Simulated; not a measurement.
## KMgF3, response to strain

The reference is KMgF₃ in the cubic perovskite structure (space group Pm-3m, No. 221; a = 4.0541 Å). Axes: x, y, z lie along the cube axes.

Strains are applied to the cell and any free atomic positions relax; under biaxial strain the out-of-plane vector relaxes too.

All numbers come from PBE, PAW, 420 eV (without spin-orbit coupling).

Notes on the quantities. pressure: mean of the normal stresses, compression positive.

| case | pressure | volume per atom | smallest direct gap |
|---|---|---|---|
| base | 0.01 GPa | 13.33 Å³ | 7.28 eV |
| biaxial strain +0.60 %, plane normal [001], relaxed out of plane | -0.52 GPa | 13.44 Å³ | 7.22 eV |
| biaxial strain +1.20 %, plane normal [001], relaxed out of plane | -1.01 GPa | 13.55 Å³ | 7.16 eV |
| biaxial strain +1.80 %, plane normal [001], relaxed out of plane | -1.47 GPa | 13.66 Å³ | 7.10 eV |
| biaxial strain +3.00 %, plane normal [001], relaxed out of plane | -2.31 GPa | 13.89 Å³ | 6.97 eV |

Stability against distortions was not tested.
